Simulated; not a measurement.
An input (PBEsol (PAW, without spin-orbit coupling)):

Input:
```yaml
crystal:
  lattice:
    - [6.8571138914, 0, 0]
    - [0, 6.8571138914, 0]
    - [3.4285569457, -3.4285569457, 3.2369446123]
  atoms:
    - { symbol: Si, position: [0, 0, 0.2046075203] }
    - { symbol: Si, position: [0.2953924797, 0.2046075203, 0.2046075203] }
    - { symbol: Si, position: [0.5, 0.2953924797, 0.7953924797] }
    - { symbol: Si, position: [0.2046075203, 0.5, 0.7953924797] }
    - { symbol: Si, position: [0, 0, 0.7953924797] }
    - { symbol: Si, position: [0.7046075203, 0.7953924797, 0.7953924797] }
    - { symbol: Si, position: [0.5, 0.7046075203, 0.2046075203] }
    - { symbol: Si, position: [0.7953924797, 0.5, 0.2046075203] }
basis: { ecutwfc: 420, ecutrho_ratio: 4, xc_grid: 2, fft_grid_basis: typed }
kpoints: { mp_grid: { grid: [10, 10, 10] } }
hamiltonian:
  xc: pbesol
  dispersion: none
  pseudopotentials: { kind: paw }
scf: { occupations: { method: fermi_dirac, width: 0.05 } }
relax: { f_tol: 0.005, max_steps: 50, cell: { stress_tol: 0.01, fix: [a, b, gamma] } }
output: { forces: true, stress: true }
checkpoint: { write: state.ck, write_every: 1000 }
```

Which symmetry and how many k-points will the program report, and about how many plane waves at Γ?

Space group Ibca (ITA 73) with 8 operations, k-points 171 of 1000, and 2983 plane waves at Γ.

And the final pressure?

-4.50 GPa (compression positive).

The cells carry an imposed strain or load. No phonon test of stability was made. The cell was made from Si (space group Ia-3, No. 206) by this change: biaxial strain +3.87 %, plane normal [001], relaxed out of plane. This is not the structure that Si has at room temperature and ambient pressure.
